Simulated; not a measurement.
This concerns the formation energy of InGaSbAs (Pmm2) from the elements. Reaction: Ga (Cmce) + As (R-3m) + Sb (R-3m) + In (I4/mmm) → InGaSbAs (Pmm2). Negative: the products are lower in energy. The value is per atom of the solid.

InGaSbAs (Pmm2), 4 atoms in the cell; this is a structure built by hand that this text hasn't matched to a measured one, k-point mesh 8×8×6 on the run's own vectors.
```
CELL_PARAMETERS angstrom
      4.33505     0.00000     0.00000
      0.00000     4.29730     0.00000
      0.00000     0.00000     6.15262
ATOMIC_POSITIONS crystal
  In 0.00000 0.00000 0.01765
  As 0.50000 0.00000 0.26642
  Ga 0.50000 0.50000 0.48354
  Sb 0.00000 0.50000 0.72942
```

Ga (Cmce), 4 atoms in the cell, k-point mesh 16×16×14 on the run's own vectors. Conventional cell: a = 4.512 Å, b = 7.630 Å, c = 4.507 Å, α = β = γ = 90.00°.

As (R-3m), 2 atoms in the cell, k-point mesh 12×12×12 on the run's own vectors. Conventional cell: a = b = 3.784 Å, c = 10.104 Å, α = β = 90.00°, γ = 120.00°.

Sb (R-3m), 2 atoms in the cell, k-point mesh 10×10×10 on the run's own vectors. Conventional cell: a = 4.3241 Å, b = 4.3241 Å, c = 11.0498 Å, α = 90.00°, β = 90.00°, γ = 120.00°.

In (I4/mmm), 1 atom in the cell, k-point mesh 24×24×24 on the run's own vectors. Conventional cell: a = 3.3743 Å, b = 3.3743 Å, c = 4.5822 Å, α = 90.00°, β = 90.00°, γ = 90.00°. This relaxed cell is fcc squashed along c, whereas real indium is fcc stretched along c.

Computed with an electronic-structure code (plane waves, PAW), the program's default PAW set, cutoff 420 eV, 500 eV for r2SCAN. The structures are at rest with PBE+D3(BJ); other levels are single points on them. HSE06 runs on coarser k-point meshes, mended by the PBE difference between the two meshes. Some cells are metallic or hold partly filled levels, where a hybrid on a coarse mesh is less sure. Neutral cells; Fermi-Dirac smearing of at most 0.10 eV in the solids, energies taken to zero width. The lattices are those relaxed with PBE+D3(BJ), so at other levels the solids can be strained, which adds to the spread. A dispersion term (D3(BJ), or D4 for r2SCAN) was computed beside these levels and is taken off wherever the name lacks it. Nuclei at rest; no vibrational terms. The runs are scalar-relativistic, without spin-orbit coupling.

### Question
Give the value at the level r2SCAN.

### Answer
-0.29 eV/atom, for Ga (Cmce) + As (R-3m) + Sb (R-3m) + In (I4/mmm) → InGaSbAs (Pmm2).

### Question
How does the value move with the functional?

### Answer
| Level | value (eV/atom) | less r2SCAN |
|---|---|---|
| PBE | -0.18 | 0.11 |
| r2SCAN+D4 | -0.27 | 0.02 |
| HSE06 | -0.28 | 0.01 |

The levels shown span 0.11 eV/atom, from r2SCAN (-0.29) to PBE (-0.18).

The program is a first-principles code.
